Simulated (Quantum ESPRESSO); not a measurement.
A user runs Quantum ESPRESSO on a (110) slab of PbSe (cut from a parent of space group no. 225; 16 atoms in the cell) and asks whether the run is sound. The aim is a self-consistent single point with DFT, PBE, plane waves, GBRV 1.5 ultrasoft (PBE) pseudopotentials.

Cell that was meant: a = 6.2101 Å, b = 8.7824 Å, c = 16.5567 Å, α = 90.00°, β = 90.00°, γ = 90.00°.

Part of the input:

```fortran
   nat = 16
   ntyp = 2
   ecutwfc = 40
   occupations = 'smearing'
   smearing = 'fd'
   degauss = 0.0073499
/
```

Log, with long lists cut:

```
     Found identity + (  0.0000 -0.5000  0.0000) symmetry
     This is a supercell, fractional translations are disabled
   [... lines left out ...]
        k(    1) = (   0.0000000   0.0000000   0.0000000), wk =   0.3333333
        k(    2) = (   0.0000000  -0.3535534   0.0000000), wk =   0.3333333
        k(    3) = (   0.3333333   0.0000000   0.0000000), wk =   0.6666667
        k(    4) = (   0.3333333  -0.3535534   0.0000000), wk =   0.6666667

     Dense  grid:   208265 G-vectors     FFT dimensions: (  48,  72, 125)

     Initial potential from superposition of free atoms

     starting charge     159.9806, renormalised to     160.0000

     negative rho (up, down):  1.241E-01 0.000E+00
     Self-consistent Calculation

     iteration #  1     ecut=    40.00 Ry     beta= 0.30

     Threshold (ethr) on eigenvalues was too large:
     Diagonalizing with lowered threshold

     negative rho (up, down):  1.171E-01 0.000E+00

     total energy              =   -1662.70821791 Ry
     estimated scf accuracy    <       1.17143555 Ry

     iteration #  2     ecut=    40.00 Ry     beta= 0.30

     negative rho (up, down):  1.042E-01 0.000E+00

     total energy              =   -1662.43211176 Ry
     estimated scf accuracy    <       0.69428179 Ry

     iteration #  3     ecut=    40.00 Ry     beta= 0.30

     negative rho (up, down):  1.119E-01 0.000E+00

     total energy              =   -1662.54917995 Ry
     estimated scf accuracy    <       0.04812926 Ry

   [... 15 blocks of this kind left out ...]

     iteration # 19     ecut=    40.00 Ry     beta= 0.30

     negative rho (up, down):  1.240E-01 0.000E+00

     total energy              =   -1662.54740092 Ry
     estimated scf accuracy    <          2.2E-10 Ry

     iteration # 20     ecut=    40.00 Ry     beta= 0.30

     negative rho (up, down):  1.240E-01 0.000E+00
     End of self-consistent calculation

     the Fermi energy is     2.1328 ev

!    total energy              =   -1662.54740092 Ry
     estimated scf accuracy    <          3.8E-11 Ry
     smearing contrib. (-TS)   =      -0.00058713 Ry
     internal energy E=F+TS    =   -1662.54681379 Ry

     convergence has been achieved in  20 iterations

     negative rho (up, down):  1.240E-01 0.000E+00

     Forces acting on atoms (cartesian axes, Ry/au):

     atom    1 type  1   force =     0.00000000   -0.00000014   -0.03992259
     atom    2 type  1   force =     0.00000000   -0.00000007    0.03129524
     atom    3 type  1   force =     0.00000000    0.00000003    0.03129551
     atom    4 type  1   force =     0.00000000    0.00000049   -0.03992276
   [... lines left out ...]
     Total force =     0.130814     Total SCF correction =     0.000033
   [... lines left out ...]

     negative rho (up, down):  1.240E-01 0.000E+00
          total   stress  (Ry/bohr**3)                   (kbar)     P=      -12.51
  -0.00010732   0.00000000   0.00000000          -15.79        0.00        0.00
   0.00000000  -0.00006211   0.00000000            0.00       -9.14        0.00
   0.00000000   0.00000000  -0.00008575            0.00        0.00      -12.61

   JOB DONE.
```

Problem. Can these results be used? Check the input.

Solution. The run is not sound. The fault is a density cutoff or grid that is too coarse. The charge density holds wave vectors up to twice those of the orbitals (four times the energy cutoff), and augmentation charges need more still. To fix it, restore the density cutoff. The run converged in 20 iterations without an error; against the sound input the free energy goes down by 4.6 meV/atom, the largest force moves little (1.022 to 1.026 eV/Å) and the gap on the mesh hardly changes (1.160 to 1.151 eV).

The sound input it was made from differs as follows (other fixes are possible):
```diff
+   ecutrho = 200
```

With that input, the run converged in 19 iterations: free energy E − TS -22620.0361 eV; top of the valence band (on the code's own zero) 1.53 eV; gap on the k-point mesh 1.16 eV; pressure averaged over the cell with its vacuum -1.38 GPa; largest force (vector length) 1.022 eV/Å (DFT, PBE, plane waves, GBRV 1.5 ultrasoft (PBE) pseudopotentials).

On the sound input: the starting cell comes from a database of computed structures (which also holds hypothetical and non-ambient phases and stackings), without a prior relaxation at this level. The slab is cut from that crystal, and its faces are unrelaxed. Its lattice was rescaled in the plane by a random factor within 2.5 % of one. Spin-orbit coupling is off. Spin polarisation is off, though cut faces can carry moments; a gap of a slab can lie between surface states. The 3 × 2 × 1 k-point mesh leaves out the zone edge along a, onto which the L points with bulk PbSe's band edges project, so the slab's true gap can be well below the one on the mesh. Forces in this geometry exceed 1 eV/Å.
